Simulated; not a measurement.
A structure of Rh 3C slid on a slip plane off equilibrium:

```yaml
crystal:
  lattice:
    - [2.70822, 0.00000, 0.00000]
    - [-1.35411, 2.34539, 0.00000]
    - [0.00000, 0.31272, 19.90126]
  atoms:
    - { symbol: Rh, position: [0.00000, 0.00000, 0.00000] }
    - { symbol: Rh, position: [0.32593, 0.65185, 0.11111] }
    - { symbol: Rh, position: [0.65185, 0.30370, 0.22222] }
    - { symbol: Rh, position: [0.97778, 0.95556, 0.33333] }
    - { symbol: Rh, position: [0.30370, 0.60741, 0.44444] }
    - { symbol: Rh, position: [0.62963, 0.25926, 0.55556] }
    - { symbol: Rh, position: [0.95556, 0.91111, 0.66667] }
    - { symbol: Rh, position: [0.28148, 0.56296, 0.77778] }
    - { symbol: Rh, position: [0.60741, 0.21481, 0.88889] }
```

These are PBE (plane waves to 420 eV, PAW) values and carry that method's errors. Scalar-relativistic, without spin–orbit coupling. Its k-point mesh 21×21×3, Fermi–Dirac width 0.05 eV.

Problem. What forces act on the atoms (eV/Å, in the order given)?

Solution. 
```
atom     Fx      Fy      Fz
----  -----  ------  ------
Rh1   0.000  -0.316   0.244
Rh2   0.000  -0.038   0.001
Rh3   0.000  -0.033  -0.005
Rh4   0.000   0.001  -0.003
Rh5   0.000   0.000   0.000
Rh6   0.000  -0.001   0.003
Rh7   0.000   0.033   0.005
Rh8   0.000   0.038  -0.001
Rh9   0.000   0.316  -0.244
```
